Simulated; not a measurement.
A run: Ca with a change (biaxial strain −1.68 %, plane normal [110], relaxed out of plane); PBE (PAW, no spin-orbit coupling).

Input:

Input:
```yaml
crystal:
  lattice:
    - [3.8421742393, 0, 0]
    - [0, 5.4336549182, 0]
    - [1.9210871196, 2.7168274591, 1.9703257236]
  atoms:
    - { symbol: Ca, position: [0, 0, 0] }
basis: { ecutwfc: 420, ecutrho_ratio: 4, xc_grid: 2, fft_grid_basis: typed }
kpoints: { mp_grid: { grid: [21, 21, 21] } }
hamiltonian:
  xc: pbe
  dispersion: none
  pseudopotentials: { kind: paw }
scf: { occupations: { method: fermi_dirac, width: 0.1 } }
relax: { f_tol: 0.005, max_steps: 50, cell: { stress_tol: 0.01, fix: [a, b, gamma] } }
output: { forces: true, stress: true }
checkpoint: { write: state.ck, write_every: 1000 }
```

Output (explanatory and most iteration lines left out):

```
Relaxation: its limit of steps is 50 (relax.max_steps)
Pseudopotential: Ca, paw, valence charge 10
Crystal: 1 atoms, lattice volume = 41.135 Å³
Basis set: ecut = 420 eV, 805 PW (Γ), exchange–correlation on 54×80×54 points (8 copies of the dense FFT grid, shifted against one another)
Bands: 9, of which v1, the nominal top of the filled ones, is band 5 counted from 1 (4 counted from 0)
Symmetry: 8 space group operations
Space group: Immm (ITA 71), of the structure as read, at distance tolerance 3.5e-5 Å
k-points: 1331 of 9261
Functional: x = pbe(κ = 0.804, μ = 0.2195149727645171), c = pbe(β = 0.06672455060314922)
SCF iter   1: F=—  HF=-1816.878213 eV  |F-HF|=—  |Δ(HF+E_count)|=         —  Δρ=7.38e-4  dr2=2.12e-4  ethr=1.77e-3  ⟨swp⟩=5.8  Hψ=97933  notcnv=0
SCF iter   2: F=—  HF=-1816.878300 eV  |F-HF|=—  |Δ(HF+E_count)|=   8.70e-5  Δρ=4.37e-4  dr2=7.22e-5  ethr=2.12e-6  ⟨swp⟩=2.2  Hψ=29079  notcnv=0
SCF 1 converged in 6 iterations: F = -1816.878373 eV  dr2 = 3.58e-8
relax step   1: F+E_penalty+E_count = -1816.87837290 eV  Δ(F+E_penalty+E_count) = +0.000e0 eV  max|allowed force component| = 0.000e0 eV/Å  Δτ_max = 0.0000 Å  P = +0.474 GPa  Ω = 41.135 Å³  fix = [a, b, gamma]  reactions: a +0.853, b +0.516 GPa  (6 SCF iters, dr2 threshold 1.00e-7 eV, accepted)
[... steps on the carried basis left out ...]
relax step   3: F+E_penalty+E_count = -1816.87838127 eV  Δ(F+E_penalty+E_count) = -2.865e-6 eV  max|allowed force component| = 0.000e0 eV/Å  Δτ_max = 0.0000 Å  P = +0.445 GPa  Ω = 41.200 Å³  energy of the carried Pulay correction = -2.581e-6 eV  fix = [a, b, gamma]  reactions: a +0.846, b +0.488 GPa  (3 SCF iters, dr2 threshold 2.96e-9 eV, accepted)
Crystal: 1 atoms, lattice volume = 41.200 Å³
SCF iter   1: F=—  HF=-1816.878385 eV  |F-HF|=—  |Δ(HF+E_count)|=         —  Δρ=3.22e-6  dr2=1.46e-9  ethr=5.03e-8  ⟨swp⟩=3.3  Hψ=136003  notcnv=0
SCF iter   2: F=—  HF=-1816.878384 eV  |F-HF|=—  |Δ(HF+E_count)|=   7.29e-7  Δρ=1.35e-6  dr2=1.04e-10  ethr=1.46e-11  ⟨swp⟩=2.1  Hψ=19486  notcnv=0
SCF 4 converged in 4 iterations: F = -1816.878384 eV  dr2 = 4.59e-14
SCF converged after 4 iterations
Free energy (F): -1816.878384 eV
Internal energy: -1816.838415 eV  (E = F + TS)
E sigma→0 (E₀):  -1816.858400 eV
Entropy (-TS):   -0.039968 eV (-39.968 meV/atom)
Fermi energy:    5.113816 eV
--- Forces (eV/Å), atoms counted from 1 ---
  atom   1  Ca     0.00000000     0.00000000     0.00000000
--- Stress (GPa, compression-positive) ---
        0.845735      -0.000000       0.000000
       -0.000000       0.487931       0.000000
        0.000000       0.000000       0.000173
  P = ⅓ Tr σ = 0.4446 GPa (4.446 kbar)
--- Relaxed structure (3 steps of the walk, 3 accepted, 1 SCFs on fresh bases) ---
  cell:  # Å, volume = 41.1999 Å³
    - [3.8421742393, 1.0824775534005693e-26, 4.875045464083789e-11]
    - [1.5308544369782863e-26, 5.4336549182, 6.224508845754577e-30]
    - [1.9210871196249601, 2.7168274591, 1.9734545092849576]
  atoms:
    - { symbol: Ca, position: [0.0, 0.0, 0.0] }
```

Stability against distortions was not tested. The cell was made from Ca in the fcc (Cu type) structure (space group Fm-3m, No. 225) by this change: biaxial strain −1.68 %, plane normal [110], relaxed out of plane.
